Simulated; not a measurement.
Consider a 16-atom cell of (Ru,Os)Si started in the FeSi (B20) type structure, site fractions Ru 0.500, Os 0.500, short-range order 0.00 in the first shell of the mixed sites (0 is random, a negative value favours unlike neighbours), space group R3 at the end, an ordered arrangement that its symmetry holds. Its start:

```
CELL_PARAMETERS angstrom
      4.73532     0.00000     4.73532
      0.00000     4.73532     4.73532
     -0.00278    -4.73809     4.73809
ATOMIC_POSITIONS crystal
  Os 0.87317 0.05821 0.42966
  Ru 0.86043 0.57268 0.93538
  Ru 0.63150 0.29581 0.93538
  Os 0.63895 0.80284 0.42966
  Ru 0.37323 0.56338 0.69015
  Os 0.35644 0.07178 0.21534
  Ru 0.13731 0.06688 0.93538
  Os 0.12855 0.56861 0.42966
  Si 0.16293 0.41918 0.07163
  Si 0.15442 0.92213 0.58485
  Si 0.33860 0.23927 0.58485
  Si 0.34626 0.73455 0.07163
  Si 0.65343 0.92329 0.76986
  Si 0.65993 0.42003 0.26010
  Si 0.83728 0.42345 0.58485
  Si 0.84756 0.91789 0.07163
```

The mixing enthalpy is taken against the end members in the FeSi (B20) type type (which need not be the stable form of RuSi and OsSi), relaxed in the same cell and mesh.

Level of theory: PBE (plane waves to 420 eV, PAW). No spin–orbit coupling; the runs are not spin-polarised. Its k-point mesh 7×6×6, Fermi–Dirac width 0.05 eV.

```
end member  weight  volume per atom (Å³)
----------  ------  --------------------
RuSi         0.500                 13.27
OsSi         0.500                 13.73
```

Predict the alloy's volume, bond lengths and mixing enthalpy.


- volume per atom = 13.49 Å³
- Os–Si bonds = 2.565 Å on average, from 2.376 to 2.784 (28)
- Ru–Si bonds = 2.556 Å on average, from 2.378 to 2.764 (28)
- mixing enthalpy per site of the mixed sublattice = -12 meV
- departure of the mean lattice parameter from Vegard's line = under 0.15 %, inside the noise of the relaxations
